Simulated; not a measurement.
Phonon-limited resistivity of NiSb (P6_3/mmc) against temperature in μΩ·cm, PBEsol, DFPT electron-phonon coupling, linearised Boltzmann equation, harmonic crystal at a fixed cell. x, y and z are the axes of this cell:
```
NiSb
1.0
    3.91487     0.00000     0.00000
   -1.95743     3.39037     0.00000
    0.00000     0.00000     5.07410
Ni Sb
2 2
Cartesian
  0.00000   0.00000   0.00000
  0.00000   0.00000   2.53705
  0.00000   2.26025   1.26853
  1.95743   1.13012   3.80558
```

| T | ρ (x, y) | ρ (z) |
|---|---|---|
| 50 K | 0.47 | 0.58 |
| 77 K | 1.26 | 1.60 |
| 100 K | 2.0 | 2.6 |
| 150 K | [?] | 4.7 |
| 200 K | 5.1 | [?] |
| 250 K | 6.6 | 8.7 |
| 273 K | 7.3 | 9.5 |
| 300 K | 8.1 | 10.6 |
| 350 K | [?] | 12.5 |
| 400 K | 11.0 | 14.4 |
| 500 K | 14.0 | 18.2 |
| 600 K | 16.9 | 22 |

**Question.** Fill in the missing entries.

**Answer.** 
- 150 K, ρ (x, y): 3.6
- 200 K, ρ (z): 6.7
- 350 K, ρ (x, y): 9.6

A metal at this level (no band gap). Only scattering by harmonic phonons is included (no impurities, grain boundaries, electron-electron scattering or thermal expansion). Spin-orbit coupling is left out. Halving the electron mesh (24x24x16) moves the resistivity by up to 3 %. Smearing 0.20 eV; phonons on a 4x4x3 q mesh, which this run doesn't test and which matters most at low temperature.

Formula and space group known from diffraction (Crystallography Open Database), not checked to be the room-temperature form: NiSb (P6_3/mmc). Treated as nonmagnetic (a ferromagnetic start lost its moment, other orders weren't tried): NiSb (P6_3/mmc).
